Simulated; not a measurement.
The reference is W in the bcc (W type) structure (space group Im-3m, No. 229; a = 3.1835 Å). Axes: x, y, z lie along the cube axes.

Computed with PBE/PAW, no spin-orbit coupling.

Base values:

The volume per atom is 16.13 Å³ and the band gap is zero.

Now apply this change: uniaxial stress, 5 GPa compression along z, with the cell and atoms free to relax against it.

Question: How does this affect the energy relative to the base, volume per atom and band gap?

Answer: The energy goes up by 2.8 meV/atom; the volume per atom shrinks by 0.08 Å³ (16.13 Å³ → 16.05 Å³); the band gap is still zero.

Without a gap, meshes like the base's 20×20×20 leave anisotropic stresses uncertain by several tenths of a GPa, and small strain energies with them. Load acts through the strain it causes; cell and atoms are relaxed under it. Beyond what the load breaks, stability against distortions was not tested. All final runs are without spin polarisation.
